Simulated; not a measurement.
EuSnO₃ (Pm-3m, No. 221; start mp-862606), treated with LDA (plane waves, PAW).

Settings: plane-wave cutoff 520 eV, 14×14×14 k mesh, Fermi–Dirac smearing 0.05 eV, spin-polarised start, scalar-relativistic PAW data made under PBE.

Cell (relaxed with PBEsol):

```cif
data_EuO3Sn
_chemical_formula_sum 'Eu1 Sn1 O3'
_space_group_name_H-M_alt 'P 1'
_space_group_IT_number 1
_cell_length_a 4.07465
_cell_length_b 4.07465
_cell_length_c 4.07465
_cell_angle_alpha 90.000
_cell_angle_beta 90.000
_cell_angle_gamma 90.000
loop_
_space_group_symop_operation_xyz
  'x, y, z'
loop_
_atom_site_label
_atom_site_type_symbol
_atom_site_fract_x
_atom_site_fract_y
_atom_site_fract_z
_atom_site_occupancy
Eu1 Eu 0.00000 0.00000 0.00000 1
Sn1 Sn 0.50000 0.50000 0.50000 1
O1 O 0.50000 0.50000 0.00000 1
O2 O 0.00000 0.50000 0.50000 1
O3 O 0.50000 0.00000 0.50000 1
```

### Question
Predict the magnetic moment (largest site, within a sphere).

### Answer

magnetic moment (largest site, within a sphere): 6.75 μB

Note: the magnetic order was assumed, not searched for or taken from measurement; the 4f shell is treated without U or exact exchange, so its levels and filling can be wrong; cell and atoms aren't relaxed at this level (pressure -4.7 GPa); functionals without U or exact exchange can leave correlated insulators metallic, so the missing gap need not be real.

Moments are spin moments.

Spin–orbit coupling is not included.

A start named mp-… is a Materials Project structure, which can be a computed phase never made.
